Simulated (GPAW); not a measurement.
## Habitual settings against a tight run: the (001) slab of AlCo (cut from a parent of space group no. 221; 6 atoms in the cell)

Self-consistent single point.

```
CELL_PARAMETERS angstrom
      2.81940     0.00000     0.00000
      0.00000     2.81940     0.00000
      0.00000     0.00000    21.04850
ATOMIC_POSITIONS crystal
  Al 0.99741 0.98452 0.40112
  Al 0.00803 0.99771 0.53680
  Al 0.96173 0.02289 0.66808
  Co 0.47353 0.50553 0.33036
  Co 0.55874 0.49038 0.46223
  Co 0.50056 0.49897 0.60141
```

Level of theory: PBE, GPAW PAW datasets PBE (gpaw-data 1.0.1) (plane waves; GPAW).

Base settings: mode = pw; ecut = 800 eV; xc = PBE; kpts = 7 7 1; mesh shift (steps) = 0 0 0; occupations.name = fermi-dirac; occupations.width = 0.136 eV; nbands = -12; convergence.density = 1e-05 e/electron; convergence.energy = 1e-05 eV/electron; symmetry.symmorphic = false; symmetry.tolerance = 0.0005.

Tight run (finer mesh or higher cutoff; not a proven limit): ecut: 800 eV → 1120 eV; kpts: 7 7 1 → 10 10 1; convergence.density: 1e-05 e/electron → 3e-07 e/electron; convergence.energy: 1e-05 eV/electron → 3e-11 eV/electron; convergence.eigenstates: default → 3e-15. It gave Fermi level (on the code's own zero) 1.81 eV; pressure averaged over the cell with its vacuum 1.04 GPa; largest force (vector length) 2.193 eV/Å.

Quick runs, as changes from the base:
- A: the base itself
- B: ecut: 800 eV → 640 eV; kpts: 7 7 1 → 6 6 1
- C: ecut: 800 eV → 640 eV; kpts: 7 7 1 → 2 2 1
- D: ecut: 800 eV → 560 eV; kpts: 7 7 1 → 4 4 1
- E: ecut: 800 eV → 400 eV; kpts: 7 7 1 → 8 8 1
- F: ecut: 800 eV → 400 eV; kpts: 7 7 1 → 2 2 1

Energies are extrapolated to zero smearing width, which holds to low order in the width alone.

Dashes: time of F, under 30 s.

The count of work is k-points × plane waves × bands × iterations; it is no time. Core times come from one kind of shared machine and are given to one figure; runs under 30 s give none.

The starting cell comes from a database of computed structures (which also holds hypothetical and non-ambient phases and stackings), without a prior relaxation at this level. The slab is cut from that crystal, and its faces are unrelaxed. Its atoms were displaced at random. Spin polarisation is off. The two faces of this cut differ, and no dipole correction was used. In the base run, forces exceed 1 eV/Å.

```csv
run,energy less tight (meV/atom),largest miss in a force vector (eV/Å),count of work / tight,core time / tight (rough)
A,2.0,0.085,0.14,0.1
B,7.5,0.097,0.085,0.1
C,270.5,0.650,0.021,0.03
D,9.4,0.136,0.038,0.04
E,161.4,0.020,0.070,0.06
F,426.2,0.649,0.0093,–
```

Among the runs at the tight run's level, the energy misses run from 2.0 to 426.2 meV/atom.
